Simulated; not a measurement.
diamond-type Ge, (001) cell, strained to Ge -2.0% (held in plane at the lattice of Ge strained by -2 %): strain -1.91 and -1.91 % in plane, +1.26 % along the normal after relaxing.

```xyz
4
Lattice="3.9961 0.0000 0.0000 0.0000 3.9961 0.0000 0.0000 0.0000 5.8340" Properties=species:S:1:pos:R:3 pbc="T T T"
Ge     0.0000     0.0000     0.0000
Ge     1.9980     0.0000     1.4585
Ge     1.9980     1.9980     2.9170
Ge     0.0000     1.9980     4.3755
```

Methods: PBE (plane waves to 420 eV, PAW); r2SCAN (plane waves to 500 eV, PAW); PBE with spin-orbit coupling (plane waves to 420 eV, PAW); HSE06 (plane waves to 420 eV, PAW); HSE06 with spin-orbit coupling (plane waves to 420 eV, PAW). Geometries and values that name no level are of the first. Values not marked SOC have no spin–orbit coupling; PBE gaps are too small against experiment. Its k-point mesh 8×8×5, Fermi–Dirac width 0.01 eV. HSE06 ran on meshes of its own (5×5×4, 4×4×3); its edges and gaps are taken over the mesh and over extra points off it, mostly where PBE has its edges.

All levels ran on one geometry.

```tsv
level	mesh	gap (eV)	valence edge over the mean potential (eV)	conduction edge (eV)
PBE	8×8×5	under 0.05	–	–
r2SCAN	8×8×5	0.07	–	–
HSE06	5×5×4	___	___	___
PBE+SOC	8×8×5	closed, bands overlapping by 0.1	–	–
HSE06+SOC	4×4×3	___	___	___
```

Q: What belongs in the gaps?

A: 
- HSE06, gap (eV): 0.47
- HSE06, valence edge over the mean potential (eV): 3.61
- HSE06, conduction edge (eV): 4.07
- HSE06+SOC, gap (eV): 0.40
- HSE06+SOC, valence edge over the mean potential (eV): 3.70
- HSE06+SOC, conduction edge (eV): 4.10
